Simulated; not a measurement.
# Effective masses and thermopower of SrO under load (space group I4/mmm)

Consider the following.

```
CELL_PARAMETERS angstrom
      0.00000     2.56688     2.53475
      2.56688     0.00000     2.53475
      2.56688     2.56688     0.00000
ATOMIC_POSITIONS crystal
  Sr 0.00000 0.00000 0.00000
  O  0.50000 0.50000 0.50000
```

Computed with PBE, rigid bands (plane waves, PAW, scalar-relativistic). Condition of this run: uniaxial stress along [001] of 1.8 GPa (compression positive) (the target of the relaxation). How the cell was made: cell and atoms relaxed with PBEsol, then loaded as said.

| Property | Result |
|---|---|
| band gap | 3.24 eV |
| electron conductivity mass (300 K, dilute) | 0.44 (x), 0.44 (y), 0.81 (z) mₑ |
| hole conductivity mass (300 K, dilute) | 2.7 (x), 2.7 (y), 0.57 (z) mₑ |
| effective density of states N_c (300 K) | 1.5e19 cm⁻³ |
| effective density of states N_v (300 K) | 1.2e20 cm⁻³ |
| density-of-states mass, electrons | 0.71 mₑ |
| density-of-states mass, holes | 2.8 mₑ |
| Seebeck coefficient, n-type 1e19 cm⁻³, 300 K | -300 μV/K |
| best n-type power factor at 300 K for τ = 10 fs (best axis; densities from 1e16 to 1e21 cm⁻³ tried, whether or not they can be reached) | 10.2 μW/(cm·K²) at 1e20 cm⁻³ |
| Seebeck coefficient, p-type 1e19 cm⁻³, 300 K | 533 μV/K |

Rigid bands; masses and Seebeck coefficients take one relaxation time τ for all states and one kind of carrier; polarons and phonon drag are left out. Spin-orbit coupling is left out; where it splits the top of the valence band, N_v and the p-type Seebeck coefficient come out somewhat high without it. Geometry: cell and atoms relaxed with PBEsol.
